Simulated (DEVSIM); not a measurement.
Structure: Ni/Ta2O5/n-Si capacitor, at 300 K.

| layer (left to right) | material | thickness (nm) | Nd (cm⁻³) |
|---|---|---|---|
| 1 | Ta2O5 | 6.10 | - |
| 2 | Si | 3200 | 3.2e16 |

Metal gate on the left, work function 5.1 eV. Fixed charge at the semiconductor interface 0 cm⁻² (in units of +e); no interface traps.

The device is made up for the run: typed textbook-type constants, with dimensions and the other settings drawn at random. Values at 300 K.

| parameter | Ta2O5 | Si |
|---|---|---|
| gap (eV) | 4.4 | 1.124 |
| affinity (eV) | 3.3 | 4.05 |
| permittivity | 24 | 11.7 |
| Nc (cm⁻³) | - | 2.86e19 |
| Nv (cm⁻³) | - | 3.1e19 |

Simulated with DEVSIM: 1D Poisson equation in equilibrium, Boltzmann statistics, complete ionisation; no quantum confinement or tunnelling. Metal contacts follow the ideal Schottky-Mott rule: no Fermi-level pinning, no interface dipoles.

Problem. Tabulate band edges, carrier densities and field at 0.4 V on the gate.

Solution. Energies count from the Fermi level of the right contact; mesh points crowd at the junctions.

| x (μm) | Ec (eV) | Ev (eV) | n (cm⁻³) | p (cm⁻³) | field (V/cm) |
|---|---|---|---|---|---|
| 0.000 | 1.400 | -3.000 | < 1e2 | < 1e2 | -32000 |
| 0.001166 | 1.396 | -3.004 | < 1e2 | < 1e2 | -32000 |
| 0.002942 | 1.391 | -3.009 | < 1e2 | < 1e2 | -32000 |
| 0.004799 | 1.385 | -3.015 | < 1e2 | < 1e2 | -32000 |
| 0.006268 | 0.630 | -0.494 | 7.6e8 | 1.5e11 | -65000 |
| 0.007837 | 0.619 | -0.505 | 1.1e9 | 1.0e11 | -64000 |
| 0.01125 | 0.598 | -0.526 | 2.6e9 | 4.5e10 | -63000 |
| 0.02239 | 0.531 | -0.593 | 3.4e10 | 3.4e9 | -57000 |
| 0.04297 | 0.424 | -0.700 | 2.2e12 | 5.4e7 | -47000 |
| 0.08508 | 0.270 | -0.854 | 8.3e14 | 140000 | -26000 |
| 0.1796 | 0.178 | -0.946 | 2.9e16 | 4000 | -1200 |
| 0.4875 | 0.176 | -0.948 | 3.2e16 | 3600 | ≈ 0 |
| 1.057 | 0.176 | -0.948 | 3.2e16 | 3600 | ≈ 0 |
| 2.066 | 0.176 | -0.948 | 3.2e16 | 3600 | ≈ 0 |
| 2.794 | 0.176 | -0.948 | 3.2e16 | 3600 | ≈ 0 |
| 3.018 | 0.176 | -0.948 | 3.2e16 | 3600 | ≈ 0 |
| 3.117 | 0.176 | -0.948 | 3.2e16 | 3600 | ≈ 0 |
| 3.166 | 0.176 | -0.948 | 3.2e16 | 3600 | ≈ 0 |
| 3.192 | 0.176 | -0.948 | 3.2e16 | 3600 | ≈ 0 |
| 3.200 | 0.176 | -0.948 | 3.2e16 | 3600 | ≈ 0 |
| 3.204 | 0.176 | -0.948 | 3.2e16 | 3600 | ≈ 0 |
| 3.206 | 0.176 | -0.948 | 3.2e16 | 3600 | ≈ 0 |
